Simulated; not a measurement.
# Pressure series in ZrO2

Consider ZrO₂ (space group Pca2_1, No. 29; a = 5.257 Å, b = 5.050 Å, c = 5.070 Å).

Cell and atoms are relaxed at each pressure.

All numbers come from an electronic-structure code, PBEsol, PAW, cutoff 420 eV, scalar-relativistic without spin-orbit coupling.

```csv
variant,band gap,width of the top valence band
base,3.86 eV,0.83 eV
pressure −2 GPa,3.84 eV,0.84 eV
pressure −1 GPa,(withheld),0.83 eV
pressure 0.3 GPa,3.87 eV,0.83 eV
pressure 0.7 GPa,3.87 eV,0.83 eV
pressure 1.5 GPa,3.88 eV,0.83 eV
pressure 3 GPa,3.89 eV,0.82 eV
pressure 10 GPa,3.98 eV,0.76 eV
```

Q: Fill in the withheld entries from the trend.

A: 
- pressure −1 GPa, band gap: 3.85 eV

Load acts through the strain it causes; cell and atoms are relaxed under it. Stability against distortions was not tested. Competing high-pressure phases were not computed. This is not the structure that ZrO2 has at room temperature and ambient pressure.
